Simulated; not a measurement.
For Ag3In (Pm-3m, No. 221, 4 atoms in the cell; start mp-30343), LDA (plane waves, PAW) gives:

* **equilibrium lattice constant a**: 4.086 Å
* **bulk modulus**: 121 GPa
* **cohesive energy**: 3.56 eV/atom

**Question.** What does r²SCAN (plane waves, PAW) give for the same quantities?

**Answer.** 
- lattice constant a: 4.186 Å (grows by 2.4 %)
- bulk modulus: 91.8 GPa (drops by 24 %)
- cohesive energy: 2.79 eV/atom (decreases by 0.77 eV/atom)

Changes are worked out from the printed values.

Unless a cell is named, each level is at its own relaxed cell (LDA 17.05, r²SCAN 18.34 Å³/atom).

Levels without +SOC leave out spin–orbit coupling, which shifts energies and cells of such heavy elements.

Caveats: the bulk modulus is −V dP/dV from two relaxed cells at ±2 % in volume (LDA, r²SCAN); the relaxation could not lower the start's symmetry, so the cell can be a saddle point above a distorted one (LDA, r²SCAN). The program's density-functional and Hartree–Fock values are scalar-relativistic unless marked +SOC, with PAW data made under PBE.

A start named mp-… is a Materials Project structure, which need not be a measured phase.

The program is an electronic-structure code.
